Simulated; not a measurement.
## Effect of pressure 50 GPa on ZrO2

Take ZrO2 (space group P2_1/c, No. 14; a = 5.189 Å, b = 5.242 Å, c = 5.379 Å, α = 90.00°, β = 99.67°, γ = 90.00°) as the base.

Perturbation: a hydrostatic pressure of 50 GPa.

Method: PBE, without spin-orbit coupling, earlier PAW set. Γ-centred 5×5×5 mesh, Fermi–Dirac width 0.05 eV.

- Density = 7.28 g/cm³ (base 5.67 g/cm³)
- Space group = Pbcm (No. 57) (base P2_1/c (No. 14))
- Shortest interatomic distance = 1.981 Å (base 2.057 Å)
- Enthalpy H = E + PV relative to the base's energy = +3.25 eV/atom
- Band gap = 3.09 eV (base 3.66 eV)
- Gap character = direct at X

Final structure:

```
CELL_PARAMETERS angstrom
      4.90490     0.00000     0.43395
      0.00000     5.04045     0.00000
     -0.39902     0.00000     4.51059
ATOMIC_POSITIONS crystal
  Zr 0.26391 0.02876 0.25000
  Zr 0.73609 0.52876 0.25000
  Zr 0.73609 0.97124 0.75000
  Zr 0.26391 0.47124 0.75000
  O  0.12183 0.41746 0.25000
  O  0.87817 0.91746 0.25000
  O  0.87817 0.58254 0.75000
  O  0.12183 0.08254 0.75000
  O  0.45369 0.75000 0.50000
  O  0.54631 0.25000 0.00000
  O  0.54631 0.25000 0.50000
  O  0.45369 0.75000 0.00000
```

Load acts through the strain it causes; cell and atoms are relaxed under it. Stability against distortions was not tested. Competing high-pressure phases were not computed. k-point labels follow each cell's own Brillouin zone.
